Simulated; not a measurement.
**A computed series for PbI2: stacking variants**

The parent structure is PbI2 in the CdI2 type structure (space group P-3m1, No. 164; a = 4.560 Å, c = 7.054 Å).

Each stacking is fully relaxed; shifts [u, v] are in units of the layer's in-plane vectors (at 120° in hexagonal layers), while a₁, a₂ are such vectors taken at 60°.

The values are results of Kohn–Sham DFT with the r2SCAN+rVV10 functional, run with PAW and 500 eV plane waves, spin-orbit coupling left out, not measurements.

Notes on the quantities. gap between layers: the wider one where a two-layer cell has two unequal gaps, as with the second layer shifted by (a₁+a₂)/3 without a turn; energy relative to the base: σ→0; gap character: in this cell's own zone, which can be folded.

| case | gap between layers | band gap | density | energy relative to the base | gap character |
|---|---|---|---|---|---|
| base | – | 2.58 eV | 6.03 g/cm³ | 0 meV/atom | direct at A |
| one layer a cell, next layer shifted by (a₁+a₂)/3, start R-3m | 3.33 Å | 2.60 eV | 5.99 g/cm³ | +1 meV/atom | direct at T |
| one layer a cell, next layer shifted by 2(a₁+a₂)/3, start R-3m | ___ | ___ | ___ | ___ | ___ |
| two layers a cell, second turned by 180° and shifted by [0, 0], start P6_3/mmc | 4.14 Å | 2.68 eV | 5.41 g/cm³ | +30 meV/atom | indirect, K–Γ (75 % along) → Γ |
| one layer a cell, next layer shifted by [0, 0], start P-3m1 | 3.29 Å | 2.58 eV | 6.03 g/cm³ | 0 meV/atom | direct at A |
| two layers a cell, second shifted by (a₁+a₂)/3, start P-3m1 | 4.12 Å | 2.69 eV | 5.69 g/cm³ | +15 meV/atom | indirect, K–Γ (83 % along) → Γ |
| two layers a cell, second turned by 180° and shifted by (a₁+a₂)/3, start P6_3mc | 3.30 Å | 2.59 eV | 6.02 g/cm³ | 0 meV/atom | direct at Γ |

Q: Some entries are withheld; estimate them.

A: 
- one layer a cell, next layer shifted by 2(a₁+a₂)/3, start R-3m, gap between layers: 4.13 Å
- one layer a cell, next layer shifted by 2(a₁+a₂)/3, start R-3m, band gap: 2.68 eV
- one layer a cell, next layer shifted by 2(a₁+a₂)/3, start R-3m, density: 5.42 g/cm³
- one layer a cell, next layer shifted by 2(a₁+a₂)/3, start R-3m, energy relative to the base: +29 meV/atom
- one layer a cell, next layer shifted by 2(a₁+a₂)/3, start R-3m, gap character: indirect, T–H₂ (27 % along) → T

With I and Pb present, leaving out spin-orbit coupling can shift gaps and masses markedly. No symmetry-breaking start was tried, so stability is untested. Labels are those of the standard path for the cell's own space group.
